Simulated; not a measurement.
Here is the system:

```
BP
1.0
    0.03974     2.29843     2.24191
    2.29843     0.03974     2.24191
    2.33817     2.33817     0.00000
B P
1 1
Direct
  0.00148   0.00148   0.99852
  0.24852   0.24852   0.25148
```

These are HSE06, rigid bands (plane waves, PAW, scalar-relativistic) values and carry that method's errors. Condition of this run: uniaxial stress along [110] of -12 GPa (compression positive) (the target of the relaxation). Cell: cell and atoms relaxed with PBEsol, then loaded as said.

Question: Predict the hole conductivity mass (n e² τ/σ) of dilute holes at 300 K, from the diagonal elements of σ along the cube axes x, y and z.

Answer: 0.31 (x), 0.31 (y), 0.45 (z) mₑ.

Question: What conductivity effective mass do dilute electrons have at 300 K, taken the same way?

Answer: 0.24 (x), 0.24 (y), 3.9 (z) mₑ.

Question: And the band gap?

Answer: 1.49 eV at this level.

The equal x and y values don't mean that the xy plane is isotropic: under this stress σ also has an xy element, large for electrons, and both carriers are lighter along [110] than along [1-10]. Rigid bands, one relaxation time for all states, no polarons. Spin-orbit coupling is left out; it can change the hole mass and the gap. The stress already splits the top of the valence band, so the rule for cubic crystals, a gap lower by a third of the spin-orbit splitting, doesn't hold here. Geometry: cell and atoms relaxed with PBEsol.
